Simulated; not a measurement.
OH on monolayer 1H MoS2, one in a 3x3 cell, energies for each (79.0 Å²). Energies are against H2O(g) − ½ H2(g), without zero-point or thermal terms; each row is named by its start.

Host crystal: monolayer 1H MoS2, with a band gap (PBE, scalar-relativistic without spin-orbit coupling).

Computed with PBE (plane waves to 420 eV, PAW).

Slab: 29 atoms; k 2x2x1, smearing 0.01 eV, dipole-corrected; 1 atoms held, the rest relaxed; each run with such symmetry as its start has; spin-polarised, no spin-orbit, no U, no dispersion correction.

A negative adsorption energy means that the adsorbate is more stable on the surface than in its reference. Starts that drift may end in the same place. Heights count from the host atoms within 0.3 Å of the top one.

```tsv
starting site	E_ads (eV)	height (Å)	nearest host atom (Å)	bonded to	change of the vacuum step (eV)	lateral drift (Å)	moment (μB)
top S	2.48	1.77	S 1.87	S	-0.10	0.6	1.0
over Mo at depth 1.6 Å	2.48	1.77	S 1.87	S	-0.10	1.4	1.0
hollow S-S-S	2.48	1.76	S 1.86	S	-0.10	1.3	1.0
bridge S-S (span 3.2 Å)	2.48	1.76	S 1.86	S	-0.10	1.3	1.0
```
